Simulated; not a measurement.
Cell and atoms of molten silicon (Si$_{64}$): The frame is taken from the liquid, at a set temperature of 1900 K (mean kinetic temperature of the stretch 1964 K), run with the CHGNet potential and a short-range wall. The volume is set by the preparation, not predicted. It is a model cell: composition and starting density were chosen by hand, and all elements were melted together. Levels lie close to the Fermi energy in this frame, and no moments were tried. The stretch lasted under a few ps.

```
Si
1.0
   10.84036     0.00000     0.00000
    0.00000    10.84036     0.00000
    0.00000     0.00000    10.84036
Si
64
Direct
  0.58679   0.72385   0.33358
  0.38124   0.80068   0.82983
  0.77127   0.03636   0.78831
  0.13939   0.96304   0.14698
  0.94308   0.67314   0.95515
  0.40114   0.90665   0.41709
  0.88803   0.96659   0.39758
  0.20539   0.50518   0.73734
  0.15269   0.70847   0.87245
  0.67920   0.62165   0.97208
  0.43521   0.33415   0.97091
  0.73845   0.53194   0.34129
  0.19926   0.21405   0.02886
  0.46599   0.83170   0.12546
  0.39071   0.49362   0.19031
  0.61772   0.81711   0.59138
  0.97655   0.15197   0.42283
  0.15365   0.54460   0.51237
  0.16147   0.25421   0.40682
  0.58923   0.16049   0.92327
  0.81124   0.35057   0.74627
  0.11887   0.99628   0.34684
  0.53981   0.09034   0.12334
  0.69515   0.98509   0.22273
  0.89276   0.92159   0.01011
  0.22873   0.39798   0.92187
  0.52364   0.55361   0.85114
  0.98285   0.36701   0.64962
  0.66169   0.46876   0.14800
  0.06082   0.05264   0.92830
  0.09496   0.01846   0.65594
  0.20048   0.90094   0.84078
  0.04350   0.65504   0.69358
  0.64628   0.91921   0.01047
  0.69637   0.90062   0.42013
  0.01433   0.26298   0.93182
  0.26903   0.76125   0.64550
  0.74077   0.52159   0.63609
  0.67369   0.36491   0.94019
  0.88943   0.62123   0.51492
  0.43539   0.95616   0.67300
  0.31108   0.40550   0.47876
  0.29776   0.31115   0.22505
  0.34897   0.98199   0.22835
  0.07737   0.75099   0.40412
  0.48834   0.58850   0.54355
  0.84013   0.26596   0.08193
  0.81739   0.21474   0.55717
  0.48277   0.20899   0.66714
  0.32436   0.11038   0.56559
  0.90640   0.44108   0.20214
  0.06936   0.76637   0.12233
  0.98363   0.82014   0.59262
  0.07333   0.47295   0.04750
  0.88558   0.74688   0.26892
  0.91786   0.11111   0.22457
  0.34722   0.56199   0.99596
  0.78649   0.81585   0.70893
  0.66743   0.36276   0.47614
  0.97459   0.47011   0.39672
  0.59452   0.13171   0.47044
  0.50964   0.29422   0.21586
  0.39844   0.43861   0.67229
  0.20722   0.62337   0.25770
```

The numbers are results of PBE, scalar-relativistic without spin-orbit coupling (plane waves to 420 eV, PAW), not measurements. Sampling: one k-point at (1/4, 1/4, 1/4); Fermi-Dirac width 0.1 eV; no spin polarisation. One k-point is coarse where levels lie close to the Fermi energy, as here: forces can move by some tenths of an eV/Å on a denser mesh.

### Question
What static pressure (without the ions' kinetic part) does the frame have on this sampling and cutoff?

### Answer
-1.40 GPa

### Question
Give the DFT forces beside those of the CHGNet potential, and the mean absolute difference of the components.

### Answer

```csv
atom,Fx,Fy,Fz,Fx CHGNet,Fy CHGNet,Fz CHGNet
Si1,-0.70,-0.41,0.06,-0.37,0.20,-0.30
Si2,1.90,-0.49,0.30,1.55,-0.49,0.36
Si3,-0.22,-0.25,0.52,-0.07,-0.48,0.40
Si4,0.36,1.11,-1.84,0.52,0.90,-1.88
Si5,-0.41,-0.29,0.10,0.34,0.02,0.35
Si6,0.37,-0.26,1.26,0.33,-0.11,1.36
Si7,0.93,-2.12,-0.34,1.03,-1.81,-0.03
Si8,-0.52,-0.03,0.17,-0.81,0.28,-0.31
Si9,0.27,-2.16,1.56,-0.34,-1.93,0.91
Si10,1.38,0.49,0.93,0.97,0.20,0.97
Si11,0.90,-0.27,0.19,0.51,0.00,0.39
Si12,-0.32,0.56,0.55,-0.07,0.73,0.25
Si13,0.89,-0.59,1.24,0.95,-0.36,1.09
Si14,0.80,-0.90,-0.14,0.88,-0.75,0.44
Si15,0.14,1.49,0.82,0.60,1.22,0.68
Si16,-2.45,-0.45,0.61,-2.47,-0.52,0.18
Si17,0.09,1.72,1.17,-0.17,1.30,1.09
Si18,-0.20,0.76,-0.75,-0.70,0.85,-0.45
Si19,1.57,0.24,0.04,1.46,0.17,-0.37
Si20,0.09,-0.23,-1.30,0.01,-0.41,-0.77
Si21,-2.40,-0.55,2.10,-2.51,-0.52,1.64
Si22,0.36,-0.50,1.83,0.02,-0.28,1.87
Si23,-0.88,0.36,0.69,-1.12,0.44,0.51
Si24,0.85,0.02,-0.60,1.20,0.32,-0.34
Si25,-0.50,-0.08,0.02,-0.29,-0.29,-0.17
Si26,-0.40,-0.41,-0.84,-0.09,-0.36,-0.44
Si27,-1.35,-0.59,-0.61,-1.05,-0.59,-0.46
Si28,2.41,0.27,-1.18,2.73,0.50,-1.56
Si29,-0.46,-0.18,-0.48,-0.11,-0.45,-0.62
Si30,0.28,-0.68,-0.20,0.12,-0.88,0.26
Si31,0.72,-0.05,0.38,0.71,-0.70,0.24
Si32,-0.96,2.78,-0.83,-0.95,2.98,-0.86
Si33,-0.09,-1.72,0.64,0.41,-1.82,0.54
Si34,0.62,-0.72,-0.18,0.44,-0.24,-0.32
Si35,-1.19,0.07,-0.38,-1.30,0.35,-0.39
Si36,-1.28,0.97,-0.52,-1.15,0.97,-0.08
Si37,0.12,-0.05,-0.69,-0.21,-0.17,-0.65
Si38,-1.54,0.49,0.09,-0.95,-0.11,-0.10
Si39,0.58,0.18,-0.38,0.36,0.26,-0.10
Si40,-0.82,0.61,-0.06,-0.46,0.72,0.05
Si41,0.93,-1.08,-0.03,0.91,-0.95,-0.11
Si42,0.46,-0.38,-0.96,0.33,-0.37,-0.70
Si43,-1.96,-1.38,0.47,-2.20,-1.57,0.31
Si44,0.04,1.01,-1.17,0.09,0.68,-1.26
Si45,0.27,0.31,-0.51,0.21,0.41,-0.50
Si46,1.32,0.85,-0.48,0.86,0.80,-0.31
Si47,-0.09,0.00,-0.25,0.22,0.38,-0.07
Si48,-0.53,-0.08,0.53,-0.57,0.08,0.31
Si49,0.67,0.53,0.26,0.58,0.75,0.17
Si50,-1.68,-0.32,-0.97,-1.42,-0.55,-0.79
Si51,0.15,0.35,-1.40,-0.47,-0.08,-1.25
Si52,-0.40,-1.50,0.09,-0.54,-1.42,0.17
Si53,-0.93,2.44,-0.52,-0.85,2.66,-0.28
Si54,-1.01,1.02,0.90,-1.14,0.75,0.45
Si55,0.23,0.18,0.16,0.26,0.18,0.26
Si56,-0.74,-0.77,-1.48,-1.00,-0.68,-1.35
Si57,0.33,1.33,-1.01,0.31,0.81,-0.72
Si58,1.29,0.34,0.95,1.30,0.57,0.96
Si59,-0.44,0.34,-0.12,0.07,0.13,0.24
Si60,1.10,-0.98,0.66,0.95,-0.87,0.77
Si61,-0.03,0.49,0.48,0.21,0.14,0.45
Si62,1.02,-0.10,-0.25,1.08,0.18,-0.30
Si63,1.34,-0.63,1.09,1.26,-1.10,0.43
Si64,-0.26,-0.09,-0.38,-0.38,-0.03,-0.23
```
(forces in eV/Å)
Mean absolute difference 0.221 eV/Å against an r.m.s. DFT component of 0.90 eV/Å.
